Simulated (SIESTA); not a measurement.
Converging the k-point mesh: AlN (R3m, 2 atoms in the cell)

```yaml
crystal:
  lattice:
    - [0.00000, 2.20095, 2.20095]
    - [2.20095, 0.00000, 2.20095]
    - [2.20095, 2.20095, 0.00000]
  atoms:
    - { symbol: Al, position: [0.00656, 0.00656, 0.00656] }
    - { symbol: N, position: [0.25000, 0.25000, 0.25000] }
```

Method of the run: GGA PBEsol, numerical atomic orbitals DZP, PseudoDojo PBEsol standard norm-conserving potentials (rewritten from UPF to PSML) (SIESTA).

Base settings: XC.functional = GGA; XC.authors = PBEsol; potentials = PseudoDojo PBEsol standard; PAO.BasisSize = DZP; PAO.EnergyShift = 0.01 Ry; MeshCutoff = 300 Ry; kgrid.MonkhorstPack = 7 7 7; OccupationFunction = FD; ElectronicTemperature = 50 meV; MaxSCFIterations = 150.

The second cell is the first with its lattice scaled by 0.98.

Only quantities that move along the ladder and can be compared are tabulated.

Core times come from one kind of shared machine, to one figure; runs under 30 s give none.

The starting cell has typed, rounded lattice constants, without a prior relaxation at this level. Its lattice was rescaled by up to half a per cent. One atom was moved a little off its site on purpose. Values carry the incompleteness of an atom-centred basis.

```csv
kgrid.MonkhorstPack,free energy less the last step's (meV/atom),energy of the compressed cell less the first (meV/atom),pressure (GPa),largest difference of a force vector from the last step's (eV/Å),gap on the mesh (eV),core time / last (rough)
2 2 2,712.52,30.92,1.20,0.005,2.587,–
3 3 3,110.59,24.18,0.11,0.017,4.005,–
4 4 4,22.09,21.32,-0.74,0.004,3.064,–
5 5 5,3.85,20.43,-1.07,0.001,3.673,–
6 6 6,1.35,20.70,-0.96,0.001,3.092,–
7 7 7,0.44,20.67,-0.97,0.001,3.399,0.06
8 8 8,0.18,20.63,-0.98,0.000,3.094,0.06
9 9 9,0.09,20.59,-0.99,0.000,3.281,0.06
10 10 10,0.05,20.60,-0.99,0.000,3.095,0.09
11 11 11,0.02,20.60,-0.99,0.000,3.220,0.08
12 12 12,0.02,20.60,-0.99,0.000,3.095,0.1
14 14 14,0.00,20.60,-1.00,0.000,3.093,0.2
17 17 17,0.00,20.60,-1.00,0.000,3.145,0.2
18 18 18,0.00,20.60,-1.00,0.000,3.092,0.3
23 23 23,0.00,20.60,-1.00,0.000,3.121,0.7
28 28 28,0.00,20.60,-1.00,0.000,3.093,1
```

Coarsest kgrid.MonkhorstPack that holds the energy of the compressed cell less the first within 2 meV/atom of the last step, with all finer ones: 4 4 4; the step before is off by 3.6 meV/atom.

Coarsest kgrid.MonkhorstPack that holds the forces within 0.01 eV/Å of the last step, with all finer ones: 4 4 4; the step before is off by 0.017 eV/Å.

Coarsest kgrid.MonkhorstPack that holds the pressure within 0.1 GPa of the last step, with all finer ones: 5 5 5; the step before is off by 0.25 GPa.

The energy difference between the two cells stays within 1 meV/atom of the last step's from 4 4 4 on, the total only from 7 7 7 on: much of the error is common to both cells and cancels.

The gap on the mesh jumps up and down from mesh to mesh; it is no smooth measure of convergence.
